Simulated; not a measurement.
Results of RPBE (PAW) for cubic perovskite BaZrO₃.

Settings: plane-wave cutoff 520 eV, 8×8×8 k mesh, Fermi–Dirac smearing 0.01 eV, scalar-relativistic PAW data made under PBE.

Response to compression and expansion:

| V (Å³/atom) | P (GPa) | direct gap at Γ (eV) | smallest gap on the k mesh (eV) |
|---|---|---|---|
| 14.546 | 9.81 | 3.497 | 3.317 |
| 14.855 | 6.18 | 3.474 | 3.268 |
| 15.165 | 2.92 | 3.447 | 3.219 |
| 15.474 | -0.01 | 3.416 | 3.169 |
| 15.784 | -2.63 | 3.384 | 3.119 |
| 16.093 | -4.98 | 3.349 | 3.070 |
| 16.403 | -7.09 | 3.312 | 3.020 |

The fundamental gap (3.17 eV at the equilibrium volume, with added k points) lies elsewhere than Γ–Γ.

Measured, for comparison: band gap 5.3 eV (temperature not stated, no zero-point or thermal correction, first of three measured values (5.3, 4.86, 4.8); as tabulated in Lindman et al. (2015), arXiv:1503.06612).

Spin–orbit coupling is not included.
